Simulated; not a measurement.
Take Re in the hcp (Mg type) structure (space group P6_3/mmc, No. 194; a = 2.7764 Å, c = 4.4809 Å; relaxed with 0.1 eV smearing) as the base. Axes: x lies along a and z along c of the hexagonal cell.

Calculations: Kohn–Sham DFT with the PBE functional, run with PAW and 420 eV plane waves, spin-orbit coupling left out.

Strains are applied to the cell and any free atomic positions relax.

One change was made to it. Results:

```json
[
 {"quantity": "energy relative to the base (free energy F)", "base": "0 meV/atom", "after": "+10 meV/atom"},
 {"quantity": "shortest interatomic distance", "base": "2.755 Å", "after": "2.764 Å"}
]
```

Question: Name the change that was made.
A. uniaxial strain ε_xx = +2.00 %
B. uniaxial strain ε_xx = +1.00 %
C. uniaxial strain ε_xx = −2.00 %

Answer: A, uniaxial strain ε_xx = +2.00 %. For comparison, the energy relative to the base in the other runs: uniaxial strain ε_xx = −2.00 % gives +12 meV/atom; uniaxial strain ε_xx = +1.00 % gives +2.7 meV/atom.

Stability against distortions was not tested. All final runs are without spin polarisation.
